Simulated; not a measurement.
**(Cu,Ag)2ZnSnSe4: AgCu3Sn2Zn2Se8**

A 16-atom cell of (Cu,Ag)2ZnSnSe4 started in the kesterite structure, site fractions Cu 0.750, Ag 0.250, short-range order -0.33 in the first shell of the mixed sites (0 is random, a negative value favours unlike neighbours), space group P-4 at the end, an ordered arrangement that its symmetry holds.

The mixing enthalpy is taken against the end members in the kesterite type (which need not be the stable form of Cu2SnZnSe4 and Ag2SnZnSe4), relaxed in the same cell and mesh.

Calculation: PBE (plane waves to 420 eV, PAW). No spin–orbit coupling. Its k-point mesh 4×4×2, Fermi–Dirac width 0.01 eV.

- volume per atom = 24.71 Å³
- Cu–Se bonds = 2.445 Å on average, from 2.439 to 2.449 (12)
- Se–Zn bonds = 2.495 Å on average, from 2.494 to 2.496 (8)
- Se–Sn bonds = 2.626 Å on average, from 2.619 to 2.633 (8)
- Ag–Se bonds = 2.626 Å on average, from 2.626 to 2.626 (4)
- mixing enthalpy per site of the mixed sublattice = 26 meV
- departure of the mean lattice parameter from Vegard's line = under 0.15 %, inside the noise of the relaxations
- PBE gap over the mesh and listed points off it = closed or nearly so

```xyz
16
Lattice="5.8298 0.0000 0.0000 0.0000 5.8298 0.0000 0.0000 0.0000 11.6349" Properties=species:S:1:pos:R:3 pbc="T T T"
Cu     0.0000     0.0000     0.1003
Cu     2.9149     2.9149     5.7172
Cu     0.0000     2.9149     2.9087
Ag     2.9149     0.0000     8.7262
Zn     2.9149     0.0000     2.9087
Zn     0.0000     2.9149     8.7262
Sn     0.0000     0.0000     5.7683
Sn     2.9149     2.9149     0.0491
Se     1.3659     4.4237     1.5519
Se     4.3428     1.6012     7.2116
Se     1.5088     1.5491     4.2655
Se     4.5161     4.4019    10.2407
Se     1.4870     4.2286     7.2116
Se     4.4640     1.4062     1.5519
Se     1.3137     1.4279    10.2407
Se     4.3211     4.2808     4.2655
```
